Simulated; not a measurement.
The parent structure is La3Tl in the Cu3Au type structure (space group Pm-3m, No. 221; relaxed with 0.1 eV smearing).

```
La3Tl
1.0
    4.97310     0.00000     0.00000
    0.00000     4.97310     0.00000
    0.00000     0.00000     4.97310
La Tl
3 1
Cartesian
  0.00000   2.48655   2.48655
  2.48655   0.00000   2.48655
  2.48655   2.48655   0.00000
  0.00000   0.00000   0.00000
```

Cartesian axes are those of the cell as printed.

Method: PBEsol, spin-orbit coupling left out.

Perturbation: the cell is stretched by 5.80 % along z with no lateral relaxation, atoms relaxed at fixed cell.

Task: Predict the stress tensor and what it implies for the stiffness.

Result: Stress of the strained cell less that of the base (GPa, compression positive):
```
   -1.6     0.0     0.0
    0.0    -1.6     0.0
    0.0     0.0    -3.3
```

Then −Δσ_ii/ε with ε = 0.0580 gives secant stiffness values (nonlinear terms included at this strain): C33 ≈ 57 GPa, C13 ≈ 28 GPa and C23 ≈ 28 GPa.

As a check, the harmonic strain energy −½ V₀ Δσ:ε is 18 meV/atom; the computed energy rise is 19 meV/atom.

No phonon test of stability was made.
